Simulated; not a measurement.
**Pressure series in PtS2**

The parent structure is PtS₂ in the CdI2 type structure (space group P-3m1, No. 164; a = 3.5523 Å, c = 5.1280 Å; layered, stacked along the Cartesian z axis).

Cell and atoms are relaxed at each pressure.

Level of theory: DFT with r2SCAN+rVV10, PAW potentials and a 500 eV plane-wave cutoff, no SOC.

Notes on the quantities. enthalpy: H = E + PV relative to the base's energy.

```csv
variant,band gap,lattice parameter a,enthalpy
base,0.80 eV,3.552 Å,–
pressure −1 GPa,1.07 eV,3.550 Å,-0.12 eV/atom
pressure 0.9 GPa,0.57 eV,3.554 Å,+0.10 eV/atom
pressure 2.1 GPa,0.36 eV,3.555 Å,+0.24 eV/atom
pressure 4.5 GPa,zero,3.552 Å,+0.49 eV/atom
pressure 9 GPa,zero,3.538 Å,+0.95 eV/atom
pressure 15 GPa,zero,3.515 Å,+1.53 eV/atom
pressure 22.5 GPa,zero,3.485 Å,+2.22 eV/atom
pressure 30 GPa,zero,3.456 Å,+2.88 eV/atom
```

A case with no gap was solved on a k-mesh chosen for an insulator, which is coarse for it. From pressure 15 GPa on, the axis ratios lie over 15 % from the base's, so the cell there is far from its starting form. Spin-orbit coupling, missing from the scalar runs, can matter with Pt. Load acts through the strain it causes; cell and atoms are relaxed under it. No phonon test of stability was made. Competing high-pressure phases were not computed. The final runs are not spin-polarised. The zero or small gap of PtS2 under pressure 4.5 GPa, PtS2 under pressure 9 GPa, PtS2 under pressure 15 GPa and PtS2 under pressure 22.5 GPa can change with the level of theory.
